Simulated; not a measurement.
Rh: element substitutions

Start from Rh in the fcc (Cu type) structure (space group Fm-3m, No. 225; a = 3.780 Å).

Each row replaces one element on all its sites; cell and atoms are relaxed.

Level of theory: PBEsol/PAW, no spin-orbit coupling.

| variant | shortest interatomic distance | density |
|---|---|---|
| base | 2.673 Å | 12.66 g/cm³ |
| Rh → As | 2.964 Å | 6.75 g/cm³ |
| Rh → I | 3.556 Å | 6.63 g/cm³ |
| Rh → Pd | 2.741 Å | 12.14 g/cm³ |
| Rh → Co | 2.451 Å | 9.39 g/cm³ |

Magnetic state unchecked against other starts. Swap products start from the parent's structure and symmetry; they can be hypothetical, and stability was not tested. Run without spin polarisation: Rh, As, I, Pd. Co is ferromagnetic (1.6 μB per atom).
